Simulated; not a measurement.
The starting structures come from a database of crystals and need not be the phases stable at ambient conditions.

 Where the default PAW files enter, the runs use the earlier of the program's two default sets.

Here is the system:

```yaml
crystal:
  lattice:
    - [6.38554, 0.00000, 0.00000]
    - [-0.98901, 6.30848, 0.00000]
    - [2.69826, 3.15424, 4.85234]
  atoms:
    - { symbol: Ba, position: [0.00000, 0.00000, 0.00000] }
    - { symbol: Ag, position: [0.75000, 0.25000, 0.50000] }
    - { symbol: Ag, position: [0.25000, 0.75000, 0.50000] }
    - { symbol: Ge, position: [0.50000, 0.50000, 0.00000] }
    - { symbol: S, position: [0.84447, 0.84447, 0.62212] }
    - { symbol: S, position: [0.15553, 0.53341, 0.00000] }
    - { symbol: S, position: [0.46659, 0.46659, 0.37788] }
    - { symbol: S, position: [0.53341, 0.15553, 0.00000] }
```

Space group of this cell: I-42m. The cell is taken as given; by PBEsol its mean pressure is -3.3 GPa.

Transport runs along the normal of the first two printed cell vectors, the (110) plane of the conventional cell.

The gap is the functional's own. No spin-orbit coupling. Mid-gap values are interpolated on the energy grid.

**Question.** State the band gap and the smallest decay constant κ at mid-gap according to PBEsol.

**Answer.** Gap 0.45 eV on a 6×6×6 mesh; κ = 0.094 1/Å, at the zone centre.
